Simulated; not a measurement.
System: L1₀ (CuAu-type) CuAu. Method: PBEsol+SOC (plane waves, PAW).

Run with plane-wave cutoff 520 eV, 20×20×16 k mesh (along the axes of the cell as run), Fermi–Dirac smearing 0.05 eV, PAW data made under PBE.

Computed points:

| V (Å³/atom) | E − E_lowest (meV/atom) | P (GPa) |
|---|---|---|
| 13.567 | 13.42 | 7.95 |
| 13.850 | 3.21 | 3.72 |
| 14.133 | 0.00 | 0.00 |
| 14.415 | 2.95 | -3.27 |
| 14.698 | 11.32 | -6.15 |

**Question.** Estimate the bulk modulus from the pressures at 13.850 and 14.415 Å³/atom, and compare it with a fit to all energies.

**Answer.** B = −V dP/dV. Between V = 13.850 and 14.415 Å³/atom, dP/dV = (-3.27 − (3.72))/(14.415 − 13.850) = -12.4 GPa per Å³/atom; at the midpoint 14.133 Å³/atom this gives B ≈ 175 GPa. The third-order Birch–Murnaghan fit gives V0 = 14.132 Å³/atom, B0 = 174 GPa, B′ = 5.4, which lies within 1 % of that estimate.

Shape and atoms are relaxed at each volume.

The computed numbers hold no vibrational or temperature effects.
